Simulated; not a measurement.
(AlAs)6/(InAs)6 zinc blende (001) superlattice on AlAs -3.0%, space group P-4m2.

The geometry comes from a PBE relaxation.

```xyz
24
Lattice="3.9297 0.0000 0.0000 0.0000 3.9297 0.0000 0.0000 0.0000 38.1263" Properties=species:S:1:pos:R:3 pbc="T T T"
Al     0.0000     0.0000     0.0832
As     1.9648     0.0000     1.5582
Al     1.9648     1.9648     3.0313
As     0.0000     1.9648     4.5029
Al     0.0000     0.0000     5.9742
As     1.9648     0.0000     7.4454
Al     1.9648     1.9648     8.9166
As     0.0000     1.9648    10.3878
Al     0.0000     0.0000    11.8594
As     1.9648     0.0000    13.3326
Al     1.9648     1.9648    14.8075
As     0.0000     1.9648    16.2586
In     0.0000     0.0000    17.9764
As     1.9648     0.0000    19.6795
In     1.9648     1.9648    21.3847
As     0.0000     1.9648    23.0925
In     0.0000     0.0000    24.8003
As     1.9648     0.0000    26.5085
In     1.9648     1.9648    28.2168
As     0.0000     1.9648    29.9246
In     0.0000     0.0000    31.6324
As     1.9648     0.0000    33.3375
In     1.9648     1.9648    35.0407
As     0.0000     1.9648    36.7584
```

Level of theory: HSE06 (plane waves to 420 eV, PAW). Spin–orbit coupling is left out. Its k-point mesh 4×4×1, Fermi–Dirac width 0.01 eV. HSE06 ran on meshes of its own (4×4×1); its edges and gaps are taken over the mesh and over extra points off it, mostly where PBE has its edges.

Question: List the levels next to the gap at (0.000, 0.125, 0.000) of this cell's own (folded) zone, from the top of the valence band (the table ends after a fixed count of bands, which can cut a degenerate set).

Answer: 
```json
[
 {"band": "v4", "E − E_v (eV)": "-0.926"},
 {"band": "v3", "E − E_v (eV)": "-0.691"},
 {"band": "v2", "E − E_v (eV)": "-0.339"},
 {"band": "v1", "E − E_v (eV)": "0.000"},
 {"band": "c1", "E − E_v (eV)": "1.441"},
 {"band": "c2", "E − E_v (eV)": "1.854"},
 {"band": "c3", "E − E_v (eV)": "1.913"},
 {"band": "c4", "E − E_v (eV)": "2.202"}
]
```
